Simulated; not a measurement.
# Mg2Sn: strain along the normal

Mg2Sn (antifluorite, Fm-3m, 25.596 Å³/atom at rest) under an equal strain ε in the (111) plane with the normal axis free, as in a coherent film. PBEsol in a plane-wave DFT program (PAW, default set), 420 eV, 15×15×15 Γ-centred mesh, Fermi-Dirac smearing 0.10 eV; ions are relaxed within the symmetry of each cell.

Here s stands for strain and y for normal strain.

| strain (%) | normal strain (%) |
|---|---|
| -1.25 | 0.68 |
| -0.83 | 0.47 |
| -0.42 | 0.23 |
| 0.00 | 0.00 |
| 0.42 | -0.24 |
| 0.83 | -0.46 |
| 1.25 | -0.67 |
| 2.50 | ? |

The 7 complete rows are fitted with a straight line, y against s. Means: s 0, y 0.001. About the means, the sum of products is -2.6568 and the sum of squares of s is 4.8556; the slope is their ratio. Least squares gives y = 0.001 - 0.5472·s. Residuals (row less fit): -0.005, 0.015, -0.001, -0.001, -0.011, -0.007, 0.013; standard error 0.011 (degrees of freedom: 5). The slope, about -0.55, is the elastic response of the normal axis.

### Question
Estimate the missing y (s = 2.50); what did the run itself give?

### Answer
y = 0.001 - 0.5472 × 2.50 = -1.367%. The calculation gives -1.31%, 0.057% above the prediction (2.9 % of the range of y in the table). The row lies outside the fitted rows, so this is an extrapolation. From the scatter of the fitted rows alone, a prediction at this place has a standard error of 0.017%, so the miss is 3.4 times that.

Part of the miss is true curvature: the normal axis shrinks less under tension than it grows under equal compression. Part is scatter of about 0.01% in the relaxed heights, which tilts a line fitted to small strains. This level leaves no gap over 0.05 eV at strain -1.25, -0.83, -0.42, 0.00, 0.42, 0.83, 1.25, 2.50, where the mesh may be coarse. Rows are the converged runs of the series near zero and its far end; series whose fitted rows scatter by over a few per cent of the range, as at a crossing or softening among them, aren't shown in this form. Most that stay on the fit to the last digits aren't either.
